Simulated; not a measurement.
Base system: GaSe in the beta-GaS type structure (space group P6_3/mmc, No. 194; layered, stacked along the Cartesian z axis).

```
CELL_PARAMETERS angstrom
      3.75358     0.00000     0.00000
     -1.87679     3.25069     0.00000
      0.00000     0.00000    16.11790
ATOMIC_POSITIONS crystal
  Ga 0.33333 0.66667 0.17457
  Ga 0.66667 0.33333 0.67457
  Ga 0.66667 0.33333 0.82543
  Ga 0.33333 0.66667 0.32543
  Se 0.33333 0.66667 0.60270
  Se 0.66667 0.33333 0.10270
  Se 0.66667 0.33333 0.39730
  Se 0.33333 0.66667 0.89730
```

Cartesian axes are those of the cell as printed.

Levels (PAW): r2SCAN+rVV10 (500 eV, scalar-relativistic without spin-orbit coupling); HSE06 (420 eV, no SOC).

Its gap is 1.47 eV with r2SCAN+rVV10 and 1.89 eV with HSE06.

Modification: tensile biaxial strain of 1.47 % in the plane normal to [001], as in epitaxy on a mismatched substrate; the out-of-plane cell vector and the atoms relax.

With r2SCAN+rVV10 the gap becomes 1.10 eV.

### Question
If the HSE06 correction stayed the same, what would the HSE06 gap be, and what does the HSE06 run give?

### Answer
A rigid correction of +0.42 eV gives 1.52 eV. The HSE06 run gives 1.51 eV, so the two effects roughly add.

Single points use the geometry relaxed with r2SCAN+rVV10. No phonon test of stability was made.
